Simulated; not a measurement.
Starting structure for the (113) surface of germanium, 1 pair of surface atoms bonded, Cl on every dangling bond (bottom of the slab: built like the top, H on every dangling bond, free).

```yaml
crystal:
  lattice:
    - [8.14587, 0.00000, 0.00000]
    - [2.03647, 6.75420, 0.00000]
    - [0.00000, 0.00000, 30.50000]
  atoms:
    - { symbol: Ge, position: [0.09679, 0.00000, 0.31222] }
    - { symbol: Ge, position: [0.40321, 0.00000, 0.31222] }
    - { symbol: Ge, position: [0.40909, 0.36364, 0.32646] }
    - { symbol: Ge, position: [0.90909, 0.36364, 0.32646] }
    - { symbol: Ge, position: [0.13636, 0.45455, 0.36916] }
    - { symbol: Ge, position: [0.63636, 0.45455, 0.36916] }
    - { symbol: Ge, position: [0.54545, 0.81818, 0.38340] }
    - { symbol: Ge, position: [0.04545, 0.81818, 0.38340] }
    - { symbol: Ge, position: [0.27273, 0.90909, 0.42610] }
    - { symbol: Ge, position: [0.77273, 0.90909, 0.42610] }
    - { symbol: Ge, position: [0.68182, 0.27273, 0.44034] }
    - { symbol: Ge, position: [0.18182, 0.27273, 0.44034] }
    - { symbol: Ge, position: [0.40909, 0.36364, 0.48304] }
    - { symbol: Ge, position: [0.90909, 0.36364, 0.48304] }
    - { symbol: Ge, position: [0.81818, 0.72727, 0.49728] }
    - { symbol: Ge, position: [0.31818, 0.72727, 0.49728] }
    - { symbol: Ge, position: [0.54545, 0.81818, 0.53998] }
    - { symbol: Ge, position: [0.04545, 0.81818, 0.53998] }
    - { symbol: Ge, position: [0.95455, 0.18182, 0.55422] }
    - { symbol: Ge, position: [0.45455, 0.18182, 0.55422] }
    - { symbol: Ge, position: [0.68182, 0.27273, 0.59693] }
    - { symbol: Ge, position: [0.18182, 0.27273, 0.59693] }
    - { symbol: Ge, position: [0.09091, 0.63636, 0.61116] }
    - { symbol: Ge, position: [0.59091, 0.63636, 0.61116] }
    - { symbol: Ge, position: [0.81818, 0.72727, 0.65387] }
    - { symbol: Ge, position: [0.31818, 0.72727, 0.65387] }
    - { symbol: Ge, position: [0.13048, 0.09091, 0.66810] }
    - { symbol: Ge, position: [0.82407, 0.09091, 0.66810] }
    - { symbol: H, position: [0.05757, 0.93942, 0.26469] }
    - { symbol: H, position: [0.47272, 0.93942, 0.26469] }
    - { symbol: H, position: [0.38048, 0.47809, 0.28165] }
    - { symbol: H, position: [0.88048, 0.47809, 0.28165] }
    - { symbol: Cl, position: [0.85864, 0.56544, 0.71722] }
    - { symbol: Cl, position: [0.35864, 0.56544, 0.71722] }
    - { symbol: Cl, position: [0.18595, 0.17656, 0.73531] }
    - { symbol: Cl, position: [0.72577, 0.17656, 0.73531] }
```

These are PBE (plane waves to 420 eV, PAW) values and carry that method's errors.

Slab: 36 atoms, 14.4 Å thick at the start with caps and adatoms; k 4x4x1, smearing 0.025 eV, dipole-corrected; 4 atoms held, the rest relaxed; no symmetry held; no spin, no spin-orbit, no U. Held atoms (counted from 1): 13, 14, 15, 16.

**Question.** Which atoms move most when this structure relaxes, how far, and what energy is gained?

**Answer.** the energy falls by 0.80 eV. It is one candidate, not shown to be the stable structure of the face. Moves over a fifth of the largest (Å, atoms counted from 1):

| atom | Δx | Δy | Δz |
|---|---|---|---|
| Cl35 | 0.24 | -0.11 | -0.24 |
| H29 | -0.14 | -0.12 | 0.30 |
| H30 | 0.06 | -0.13 | 0.24 |
| Cl36 | -0.15 | -0.11 | -0.19 |
| Ge1 | -0.04 | 0.08 | 0.17 |
| Cl33 | 0.03 | 0.16 | -0.08 |
| Cl34 | -0.01 | 0.17 | -0.08 |
| Ge2 | 0.01 | 0.04 | 0.15 |
| Ge27 | 0.05 | -0.07 | -0.13 |
| Ge23 | -0.02 | -0.10 | -0.08 |
| Ge25 | 0.07 | 0.07 | -0.09 |
| H31 | -0.08 | -0.09 | 0.04 |
| Ge5 | 0.02 | 0.10 | 0.06 |
| Ge26 | -0.07 | 0.03 | -0.10 |
| Ge3 | -0.08 | -0.06 | 0.05 |
| Ge4 | 0.08 | -0.01 | 0.07 |
| Ge28 | -0.03 | -0.03 | -0.10 |
| H32 | 0.08 | -0.03 | 0.07 |
| Ge6 | -0.02 | -0.09 | -0.04 |
| Ge7 | -0.06 | -0.06 | -0.04 |
| Ge21 | 0.04 | 0.07 | 0.06 |
| Ge8 | 0.05 | 0.07 | 0.03 |
| Ge24 | 0.01 | 0.09 | 0.01 |
| Ge22 | -0.04 | -0.06 | -0.02 |

Path of the relaxation:

```tsv
step	E − E_final (eV)	largest force component (eV/Å)
1	0.803	0.981
2	0.105	0.534
3	0.013	0.265
4	0.005	0.081
5	0.000	0.019
```
